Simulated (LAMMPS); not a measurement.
Atomistic model of a symmetric tilt boundary about [001] in Fe (bcc), boundary plane (540) of one grain on (5-40) of the other.

All values are model results, not measurements: classical force field (static), pair style eam/fs, file VFe_mm.eam.fs (LAMMPS).

| Quantity | Value |
|---|---|
| boundary energy (lowest found) | 0.900 J/m² |
| excess volume | 0.14 Å |
| Σ | 41 |
| rotation about the axis | 77.32 ° |
| disorientation (full cubic symmetry) | 12.68 ° |
| largest excess energy of an atom | 0.24 eV |
| lattice constant at 0 K | 2.855 Å |
| cost | about 30 core-seconds (a rough figure) |

Potential: file VFe_mm.eam.fs of the LAMMPS distribution.
